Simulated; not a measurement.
# Several settings converged on a (001) slab of NaBr (cut from a parent of space group no. 225; 8 atoms in the cell)

```yaml
crystal:
  lattice:
    - [4.20032, 0.00000, 0.00000]
    - [-4.20032, 4.20032, 0.00000]
    - [0.00000, 0.00000, 22.91019]
  atoms:
    - { symbol: Br, position: [0.00000, 0.50000, 0.43518] }
    - { symbol: Br, position: [0.00000, 0.00000, 0.30554] }
    - { symbol: Br, position: [0.00000, 0.50000, 0.69446] }
    - { symbol: Br, position: [0.00000, 0.00000, 0.56482] }
    - { symbol: Na, position: [0.00000, 0.00000, 0.43518] }
    - { symbol: Na, position: [0.00000, 0.50000, 0.30554] }
    - { symbol: Na, position: [0.00000, 0.00000, 0.69446] }
    - { symbol: Na, position: [0.00000, 0.50000, 0.56482] }
```

Base method: PBE (plane waves, PAW).

Base settings: basis.ecutwfc = 420 eV; kpoints.mp_grid.grid = 5 5 1; hamiltonian.xc = pbe; hamiltonian.pseudopotentials = {kind: paw} (the program's default PAW files); scf.occupations.method = fermi_dirac; scf.occupations.width = 0.02 eV.

The count of work is k-points × plane waves × bands × iterations; it is no time. 

**The k-point mesh**

Only quantities that move along the ladder and can be compared are tabulated.

| kpoints.mp_grid.grid | free energy less the last step's (meV/atom) | largest difference of a force vector from the last step's (eV/Å) | gap on the mesh (eV) | count of work / last |
|---|---|---|---|---|
| 2 2 1 | 61.40 | 0.054 | 4.134 | 0.045 |
| 3 3 1 | 5.63 | 0.004 | 4.170 | 0.039 |
| 4 4 1 | 0.68 | 0.001 | 4.175 | 0.091 |
| 5 5 1 | 0.09 | 0.000 | 4.176 | 0.091 |
| 6 6 1 | 0.01 | 0.000 | 4.176 | 0.15 |
| 7 7 1 | 0.00 | 0.000 | 4.176 | 0.15 |
| 8 8 1 | 0.00 | 0.000 | 4.176 | 0.23 |
| 9 9 1 | 0.00 | 0.000 | 4.176 | 0.23 |
| 11 11 1 | 0.00 | 0.000 | 4.176 | 0.32 |
| 13 13 1 | 0.00 | 0.000 | 4.176 | 0.42 |
| 15 15 1 | 0.00 | 0.000 | 4.176 | 0.55 |
| 18 18 1 | 0.00 | 0.000 | 4.176 | 0.83 |
| 21 21 1 | 0.00 | 0.000 | 4.176 | 1.0 |

Coarsest kpoints.mp_grid.grid that holds the free energy within 5 meV/atom of the last step, with all finer ones: 4 4 1, at 0.091 of the last step's count of work; the step before is off by 5.6 meV/atom.

Coarsest kpoints.mp_grid.grid that holds the forces within 0.01 eV/Å of the last step, with all finer ones: 3 3 1, at 0.039 of the last step's count of work; the step before is off by 0.054 eV/Å.

**The depth of the slab**

On a (001) slab of NaBr (cut from a parent of space group no. 225; 4 atoms in the cell), and deeper slabs.

The mesh stays at the base's, so the ladder's end is converged at best in this setting alone.

Only quantities that move along the ladder and can be compared are tabulated.

| atoms | gap on the mesh (eV) | count of work / last |
|---|---|---|
| 4 | 4.245 | 0.083 |
| 8 | 4.176 | 0.22 |
| 12 | 4.165 | 0.43 |
| 16 | 4.163 | 0.68 |
| 20 | 4.164 | 1.0 |

Smallest size that holds the gap on the mesh within 0.05 eV of the last step, with all finer ones: 8, at 0.22 of the last step's count of work; the step before is off by 0.081 eV.

On the base run: the starting cell has typed, rounded lattice constants, without a prior relaxation at this level. The slab is cut from that crystal, and its faces are unrelaxed. Its lattice was rescaled by up to half a per cent. Spin polarisation is off, though cut faces can carry moments; a gap of a slab can lie between surface states.

Keys are those of the program.
